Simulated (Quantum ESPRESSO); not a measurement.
# Quantum ESPRESSO run on Lu (P1, 4 atoms in the cell): self-consistent single point

Computed with PBE, PSlibrary PAW (PBE) pseudopotentials (plane waves; Quantum ESPRESSO).

This input was run:

```fortran
&CONTROL
   calculation = 'scf'
   outdir = './work'
   pseudo_dir = './'
   tprnfor = .true.
   tstress = .true.
/
&SYSTEM
   ibrav = 0
   nat = 4
   ntyp = 1
   ecutwfc = 50
   ecutrho = 400
   occupations = 'smearing'
   smearing = 'mp'
   degauss = 0.0073499
/
&ELECTRONS
   conv_thr = 1.0d-9
   mixing_beta = 0.3
/
ATOMIC_SPECIES
Lu   174.9668  Lu.pbe-spdn-kjpaw_psl.1.0.0.UPF
CELL_PARAMETERS {angstrom}
   3.4926390000     0.0000000000     0.0000000000
  -1.7463200000     3.0247140000     0.0000000000
   0.0000000000     0.0000000000    11.2375900000
ATOMIC_POSITIONS {crystal}
Lu   -0.0051770000    0.0056830000   -0.0050290000
Lu    0.0083210000    0.0191950000    0.4992200000
Lu    0.3286140000    0.6510320000    0.2529500000
Lu    0.6682430000    0.3240910000    0.7528590000
K_POINTS {automatic}
6 6 2  0 0 0
```

The program printed (abridged):

```
     file Lu.pbe-spdn-kjpaw_psl.1.0.0.UPF: wavefunction(s)  5S 5P 5D renormalized
     G-vector sticks info
     --------------------
     sticks:   dense  smooth     PW     G-vecs:    dense   smooth      PW
     Sum        1201     595    187               108207    38261    6227

     bravais-lattice index     =            0
     lattice parameter (alat)  =       6.6001  a.u.
     unit-cell volume          =     801.1389 (a.u.)^3
     number of atoms/cell      =            4
     number of atomic types    =            1
     number of electrons       =        44.00
     number of Kohn-Sham states=           26
     kinetic-energy cutoff     =      50.0000  Ry
     charge density cutoff     =     400.0000  Ry
     scf convergence threshold =      1.0E-09
     mixing beta               =       0.3000
     number of iterations used =            8  plain     mixing
     Exchange-correlation= SLA  PW   PBX  PBC
                           (   1   4   3   4   0   0   0)

     crystal axes: (cart. coord. in units of alat)
               a(1) = (   1.000000   0.000000   0.000000 )
               a(2) = (  -0.500000   0.866025   0.000000 )
               a(3) = (   0.000000   0.000000   3.217507 )

     reciprocal axes: (cart. coord. in units 2 pi/alat)
               b(1) = (  1.000000  0.577350 -0.000000 )
               b(2) = (  0.000000  1.154701  0.000000 )
               b(3) = (  0.000000 -0.000000  0.310800 )

     ./Lu.pbe-spdn-kjpaw_psl.1.0.0.UPF
     Pseudo is Projector augmented-wave + core cor, Zval = 11.0
     Shape of augmentation charge: PSQ
     Using radial grid of 1271 points,  6 beta functions with:
     Q(r) pseudized with 0 coefficients

     atomic species   valence    mass     pseudopotential
     Lu               11.00   174.96680     Lu( 1.00)

     No symmetry found

   Cartesian axes

     site n.     atom                  positions (alat units)
         1        Lu     tau(   1) = (  -0.0080185   0.0049216  -0.0161808  )
         2        Lu     tau(   2) = (  -0.0012765   0.0166234   1.6062438  )
         3        Lu     tau(   3) = (   0.0030979   0.5638102   0.8138684  )
         4        Lu     tau(   4) = (   0.5061975   0.2806710   2.4223290  )

     number of k points=    40  Methfessel-Paxton smearing, width (Ry)=  0.0073
                       cart. coord. in units 2pi/alat
        k(    1) = (   0.0000000   0.0000000   0.0000000), wk =   0.0277778
        k(    2) = (   0.0000000   0.0000000  -0.1553998), wk =   0.0277778
        k(    3) = (   0.0000000   0.1924501   0.0000000), wk =   0.0555556
   [... 37 lines left out ...]

     Dense  grid:   108207 G-vectors     FFT dimensions: (  45,  45, 135)

     Smooth grid:    38261 G-vectors     FFT dimensions: (  30,  30,  96)

     Initial potential from superposition of free atoms

     starting charge      43.9371, renormalised to      44.0000

     Self-consistent Calculation

     iteration #  1     ecut=    50.00 Ry     beta= 0.30
     Davidson diagonalization with overlap
     ethr =  1.00E-02,  avg # of iterations =  2.0

     Threshold (ethr) on eigenvalues was too large:
     Diagonalizing with lowered threshold

     Davidson diagonalization with overlap
     ethr =  1.57E-04,  avg # of iterations =  2.2

     total energy              =   -2669.71730360 Ry
     estimated scf accuracy    <       0.07764043 Ry

     iteration #  2     ecut=    50.00 Ry     beta= 0.30
     Davidson diagonalization with overlap
     ethr =  1.76E-04,  avg # of iterations =  5.3

     total energy              =   -2669.68662565 Ry
     estimated scf accuracy    <       1.09170469 Ry

     iteration #  3     ecut=    50.00 Ry     beta= 0.30
     Davidson diagonalization with overlap
     ethr =  1.76E-04,  avg # of iterations =  4.5

     total energy              =   -2669.72269498 Ry
     estimated scf accuracy    <       0.03391238 Ry

   [... 9 blocks of this kind left out ...]

     iteration # 13     ecut=    50.00 Ry     beta= 0.30
     Davidson diagonalization with overlap
     ethr =  2.93E-10,  avg # of iterations =  1.8

     total energy              =   -2669.72455561 Ry
     estimated scf accuracy    <          2.0E-09 Ry

     iteration # 14     ecut=    50.00 Ry     beta= 0.30
     Davidson diagonalization with overlap
     ethr =  4.61E-12,  avg # of iterations =  5.0

     End of self-consistent calculation

          k = 0.0000 0.0000 0.0000 (  4781 PWs)   bands (ev):

   -46.1080 -46.0851 -46.0822 -46.0245 -17.0282 -16.8222 -16.7583 -16.6319
   -16.6248 -16.6018 -16.6002 -16.5880 -16.5785 -16.5337 -16.5225 -16.5189
     4.0285   5.5406   5.6545   7.5585  10.3894  10.8589  11.2371  12.1023
    12.1066  12.1534

          k = 0.0000 0.0000-0.1554 (  4872 PWs)   bands (ev):

   -46.1078 -46.0869 -46.0806 -46.0246 -16.9698 -16.9518 -16.6358 -16.6307
   -16.6203 -16.6109 -16.6062 -16.5848 -16.5821 -16.5743 -16.5232 -16.5194
     4.4452   4.4661   6.9271   6.9631  10.4050  10.5064  11.8877  12.0080
    12.1951  12.1959

   [... 38 blocks of this kind left out ...]

     the Fermi energy is    10.0287 ev

!    total energy              =   -2669.72455561 Ry
     estimated scf accuracy    <          7.9E-10 Ry
     smearing contrib. (-TS)   =      -0.00022607 Ry
     internal energy E=F+TS    =   -2669.72432955 Ry

     The total energy is F=E-TS. E is the sum of the following terms:
     one-electron contribution =     -85.64517828 Ry
     hartree contribution      =      56.71134906 Ry
     xc contribution           =    -224.02448029 Ry
     ewald contribution        =    -238.77254824 Ry
     one-center paw contrib.   =   -2177.99347180 Ry

     convergence has been achieved in  14 iterations

     Forces acting on atoms (cartesian axes, Ry/au):

     atom    1 type  1   force =     0.00241023   -0.00295196    0.01415411
     atom    2 type  1   force =     0.00111892   -0.00515959    0.00598913
     atom    3 type  1   force =    -0.00134424    0.00448394   -0.00959872
     atom    4 type  1   force =    -0.00218491    0.00362761   -0.01054452

     Total force =     0.022842     Total SCF correction =     0.000101

          total   stress  (Ry/bohr**3)                   (kbar)     P=       -6.48
  -0.00002121   0.00000062   0.00000273           -3.12        0.09        0.40
   0.00000062  -0.00002405  -0.00000557            0.09       -3.54       -0.82
   0.00000273  -0.00000557  -0.00008692            0.40       -0.82      -12.79

   JOB DONE.
```

The run converged in 14 iterations.

The starting cell was generated: these elements placed on a structure prototype, without a prior relaxation; it need not be a known phase or ordering of this composition. Its atoms were displaced at random from the sites of space group no. 194.

Cost on one core of a shared machine: roughly 70 s.
